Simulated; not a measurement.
# H on the 1x1 (0001) surface of hcp Co, ferromagnetic, one in a 2x1 cell, started at the site 'hollow Co-Co-Co over Co at depth 2.0 Å'

Method: PBE (plane waves to 420 eV, PAW).

Set-up: 9 atoms, 6.0 Å thick at the start under the adsorbate (thin: gaps and levels are the slab's own); mesh 7x14x1; 0.1 eV smearing; dipole correction on; 4 atoms held, the rest relaxed; start symmetry kept, larger cells not searched; spin-polarised, no spin-orbit, no U, no dispersion correction. At the end it is bonded to 3 Co. In PBE it is, or lies within 0.03 eV of, the lowest of the starts that converged.

```json
{
 "adsorption energy against ½ H2(g)": "-0.49 eV",
 "work_function_of_the_top_face": "4.92 eV",
 "change_of_the_work_function": "-0.052 eV",
 "change_of_the_step_from_the_bottom_to_the_top_vacuum_level_against_the_clean_slab": "-0.042 eV",
 "energy_released_by_relaxation": "0.085 eV",
 "height of the binding atom over the mean of the host atoms within 0.3 Å of the top one": "0.952 Å",
 "magnetic_moment_of_the_cell": "13.20 μB",
 "nearest_host_atoms_of_the_binding_atom": "two Co at 1.71 Å, Co at 1.77 Å, Co at 2.93 Å (in the second layer)",
 "largest_move_of_a_host_atom": "0.03 Å",
 "cost": "about 9 core-minutes (a rough figure)"
}
```

A negative adsorption energy means that the adsorbate is more stable on the surface than in its reference.
